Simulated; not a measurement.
Substrate model: C(100) 2x1 dimer surface, 2 rows of 3 dimers, 6 layers, bottom layer H-capped and fixed, every top atom capped by H; cell 10.1 x 7.5 Å; about 4 Å thick over the host's atoms, 24 atoms held. Calculation: PBE-D3(BJ) (plane waves to 420 eV, PAW). Sampling: 1x2x1 k points. The slab states were run without spin polarisation. A thicker slab, a larger cell or a denser mesh can move such energies by a tenth of an eV or more. No zero-point or entropy terms are included. Each state was relaxed from one prepared geometry.

One GeH4 a cell is brought to C(100)-2x1:H. Relaxed result near the molecule:

```
atom    x (Å)  y (Å)   z (Å)
------  -----  -----  ------
H(14)   3.135  0.629   7.372
H(30)   3.135  3.144   7.371
H(62)   8.162  0.629   7.372
H(63)   5.667  0.626   7.368
H(78)   8.161  3.144   7.372
H(79)   5.664  3.149   7.366
Ge(a0)  5.516  2.191  10.193
H(a1)   4.339  1.568   9.429
H(a2)   5.482  3.716  10.015
H(a3)   6.836  1.642   9.636
H(a4)   5.399  1.844  11.685
```

Task: What is the adsorption energy against the free GeH4 and the slab before, and how much of it is dispersion?

Result: -0.19 eV (negative: bound); the D3 term gives -0.20 eV of it. Its closest contacts to the rest of the cell: H(a1)...H(14) 2.56 Å, H(a1)...H(63) 2.63 Å, H(a2)...H(79) 2.71 Å.
